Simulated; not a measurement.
A 96-atom cell of W on the Hf site in monoclinic HfO2, charge 0, off equilibrium (a step of a relaxation). All values below come from PBE, PAW (plane waves to 420 eV). 2×2×2 shifted k-points, spin-polarised from a moment of 2 μB. The relaxation began from the geometry relaxed at the charge before, with small random moves.

```
96
Lattice="10.323 0.000 0.003 0.000 10.424 0.000 -1.800 0.000 10.552" Properties=species:S:1:pos:R:3 pbc="T T T"
W      1.254     0.263     1.113
Hf     0.792     2.358     3.729
Hf     3.456     2.836     1.536
Hf     3.017     4.993     4.183
O     -0.430     0.910     4.501
O      0.049     1.660     1.825
O      1.435     3.873     5.148
O      1.897     3.968     2.519
O      2.382     1.268     2.756
O      2.829     1.298     0.129
O      4.220     3.503     3.420
O      4.688     4.322     0.804
Hf     0.336     0.219     6.379
Hf    -0.120     2.384     9.041
Hf     2.573     2.840     6.813
Hf     2.131     4.985     9.459
O     -1.288     0.874     9.860
O     -0.886     1.673     7.182
O      0.550     3.886    10.441
O      0.980     3.940     7.803
O      1.474     1.270     8.057
O      1.920     1.338     5.409
O      3.341     3.507     8.703
O      3.788     4.316     6.071
Hf     1.225     5.445     1.103
Hf     0.784     7.596     3.726
Hf     3.444     8.086     1.516
Hf     3.023    10.203     4.168
O     -0.421     6.119     4.487
O      0.005     6.900     1.860
O      1.445     9.089     5.140
O      1.857     9.177     2.528
O      2.378     6.504     2.758
O      2.828     6.557     0.133
O      4.195     8.719     3.449
O      4.715     9.521     0.783
Hf     0.342     5.434     6.378
Hf    -0.109     7.597     9.018
Hf     2.580     8.040     6.821
Hf     2.122    10.208     9.457
O     -1.314     6.106     9.752
O     -0.863     6.917     7.119
O      0.544     9.078    10.414
O      0.995     9.155     7.784
O      1.479     6.472     8.040
O      1.923     6.557     5.400
O      3.340     8.717     8.706
O      3.775     9.528     6.062
Hf     6.393     0.238     1.091
Hf     5.946     2.382     3.732
Hf     8.636     2.834     1.538
Hf     8.196     4.986     4.170
O      4.743     0.909     4.487
O      5.207     1.727     1.837
O      6.606     3.875     5.149
O      7.062     3.967     2.520
O      7.540     1.276     2.762
O      7.988     1.351     0.123
O      9.413     3.494     3.412
O      9.849     4.308     0.792
Hf     5.490     0.226     6.374
Hf     5.051     2.381     9.022
Hf     7.744     2.828     6.819
Hf     7.287     4.995     9.463
O      3.831     0.905     9.746
O      4.294     1.716     7.125
O      5.706     3.874    10.432
O      6.161     3.942     7.793
O      6.656     1.251     8.058
O      7.079     1.340     5.405
O      8.496     3.497     8.717
O      8.956     4.298     6.065
Hf     6.396     5.453     1.105
Hf     5.931     7.601     3.725
Hf     8.642     8.075     1.541
Hf     8.188    10.198     4.168
O      4.736     6.114     4.483
O      5.175     6.931     1.841
O      6.595     9.084     5.156
O      7.038     9.165     2.510
O      7.540     6.507     2.760
O      7.981     6.559     0.120
O      9.375     8.706     3.450
O      9.919     9.569     0.846
Hf     5.509     5.436     6.374
Hf     5.046     7.595     9.015
Hf     7.738     8.044     6.822
Hf     7.280    10.199     9.478
O      3.845     6.104     9.751
O      4.300     6.921     7.114
O      5.732     9.083    10.428
O      6.156     9.167     7.799
O      6.640     6.481     8.037
O      7.086     6.556     5.396
O      8.501     8.738     8.714
O      8.947     9.528     6.073
```

**Question.** Which atoms (counted from 1) feel the largest forces, and how much energy is released by the end of this relaxation?

**Answer.** 
```csv
atom,Fx,Fy,Fz,size (eV/Å)
W1,0.42,-0.89,-0.57,1.13
O6,-0.47,0.85,0.49,1.09
O84,-0.46,-0.37,0.05,0.60
O43,-0.11,0.25,0.41,0.49
Hf27,0.22,-0.28,0.30,0.47
```
Relaxation lowers the energy by 0.19 eV.
